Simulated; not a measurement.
Take MoSe2 in the 2H-MoS2 type structure (space group P6_3/mmc, No. 194; a = 3.277 Å, c = 12.731 Å; layered, stacked along the Cartesian z axis) as the base. Axes: x lies along a and z along c of the hexagonal cell.

(Cell as relaxed with PBE-D3(BJ).)

Levels (PAW, earlier PAW set): PBE-D3(BJ) (420 eV, spin-orbit coupling left out); r2SCAN+rVV10 (500 eV, without spin-orbit coupling).

Each level relaxes its own structure.

| base | PBE-D3(BJ) | r2SCAN+rVV10 |
|---|---|---|
| volume per atom | 19.73 Å³ | 20.64 Å³ |
| lattice parameter a | 327.7 pm | 330.5 pm |
| band gap | 0.74 eV | 0.98 eV |

Modification: strain tensor (xx, yy, zz, yz, xz, xy) = (−1.77, +1.78, +0.88, +1.19, −1.06, −0.68) %, atoms relaxed at fixed cell.

```json
[
 {"quantity": "valence-band top at Γ (three highest levels, from the VBM)", "PBE-D3(BJ)": "0.00, -0.73, -1.15 eV", "r2SCAN+rVV10": "0.00, -1.00, -1.01 eV"},
 {"quantity": "smallest direct gap", "PBE-D3(BJ)": "1.46 eV", "r2SCAN+rVV10": "1.59 eV"},
 {"quantity": "stress (xx, yy, zz, yz, xz, xy; compression positive)", "PBE-D3(BJ)": "(2.73, -2.50, -0.40, -0.50, 0.35, 0.91) GPa", "r2SCAN+rVV10": "(2.62, -2.42, -0.29, -0.36, 0.24, 0.88) GPa"},
 {"quantity": "band gap", "PBE-D3(BJ)": "0.81 eV", "r2SCAN+rVV10": "1.02 eV"},
 {"quantity": "shift of the gap caused by the change", "PBE-D3(BJ)": "+0.06 eV", "r2SCAN+rVV10": "+0.03 eV"}
]
```

PBE-D3(BJ)'s smallest direct gap lies 0.13 eV below r2SCAN+rVV10's; PBE-D3(BJ)'s band gap lies 0.21 eV below r2SCAN+rVV10's; PBE-D3(BJ)'s shift of the gap caused by the change lies 0.03 eV above r2SCAN+rVV10's. Neither level is exact; r2SCAN+rVV10 is the comparison here, not a measurement.

Stability against distortions was not tested.
